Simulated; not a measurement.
A computed series for YNbN3: pressure series

Consider a hypothetical YNbN3 crystal, made by putting these elements on the sites of a known structure type (space group R3c, No. 161; a = 5.631 Å, c = 14.307 Å (hexagonal axes); weakly magnetic (sensitive to the mesh)).

Cell and atoms are relaxed at each pressure.

Calculations: PBE, scalar-relativistic without spin-orbit coupling.

```
case              c/a ratio  lattice parameter a
----------------  ---------  -------------------
base                  2.541              5.631 Å
pressure −1 GPa       2.548              5.638 Å
pressure 0.3 GPa      2.539              5.629 Å
pressure 0.7 GPa      2.535              5.626 Å
pressure 1.5 GPa      2.529              5.621 Å
pressure 3 GPa        2.518              5.612 Å
pressure 5 GPa        2.504              5.600 Å
pressure 7.5 GPa      2.486              5.587 Å
pressure 10 GPa       2.469              5.574 Å
```

The magnetic state is the one reached from the starting moments; the order of lowest energy can differ, and small cells can't hold many antiferromagnetic ones. Load acts through the strain it causes; cell and atoms are relaxed under it. Whether these cells are dynamically stable was not tested. Competing high-pressure phases were not computed.
